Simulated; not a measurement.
Start of a relaxation of (GaSb)1/(HgSe)9 zinc blende (110) superlattice on GaSb (the substrate's cell is 0.3 % off cubic on its mesh, so the two in-plane strains differ):

```xyz
20
Lattice="4.3996 0.0000 0.0000 0.0000 6.2011 0.0000 0.0000 0.0000 22.3228" Properties=species:S:1:pos:R:3 pbc="T T T"
Ga     0.0000     0.0000     0.0000
Sb     2.1998     1.5503     0.0000
Hg     2.1998     3.1005     2.2178
Se     0.0000     4.6508     2.2178
Hg     0.0000     0.0000     4.4537
Se     2.1998     1.5503     4.4537
Hg     2.1998     3.1005     6.6896
Se     0.0000     4.6508     6.6896
Hg     0.0000     0.0000     8.9255
Se     2.1998     1.5503     8.9255
Hg     2.1998     3.1005    11.1614
Se     0.0000     4.6508    11.1614
Hg     0.0000     0.0000    13.3973
Se     2.1998     1.5503    13.3973
Hg     2.1998     3.1005    15.6332
Se     0.0000     4.6508    15.6332
Hg     0.0000     0.0000    17.8691
Se     2.1998     1.5503    17.8691
Hg     2.1998     3.1005    20.1050
Se     0.0000     4.6508    20.1050
```

Method: PBE (plane waves to 420 eV, PAW). Spin–orbit coupling is left out. Its k-point mesh 7×5×2, Fermi–Dirac width 0.01 eV.

Held fixed: cell quantities a, b, angles; free forces relaxed under 0.02 eV/Å.

Q: What does it relax into, and how much energy is released?

A: The energy falls by 0.277 eV, and the end has space group Pmm2, which the start had and the run cannot lower.

```xyz
20
Lattice="4.3996 0.0000 0.0000 0.0000 6.2011 0.0000 0.0000 0.0000 22.2453" Properties=species:S:1:pos:R:3 pbc="T T T"
Ga     0.0000    -0.2534     0.0000
Sb     2.1998     1.2391     0.0000
Hg     2.1998     2.9790     2.1161
Se     0.0000     4.6591     2.1413
Hg     0.0000     0.0844     4.3909
Se     2.1998     1.6263     4.4829
Hg     2.1998     3.1480     6.7240
Se     0.0000     4.7125     6.6205
Hg     0.0000     0.0226     8.8626
Se     2.1998     1.5950     8.9128
Hg     2.1998     3.1520    11.1227
Se     0.0000     4.7169    11.1227
Hg     0.0000     0.0226    13.3827
Se     2.1998     1.5950    13.3325
Hg     2.1998     3.1480    15.5213
Se     0.0000     4.7125    15.6248
Hg     0.0000     0.0844    17.8544
Se     2.1998     1.6263    17.7625
Hg     2.1998     2.9790    20.1292
Se     0.0000     4.6591    20.1040
```
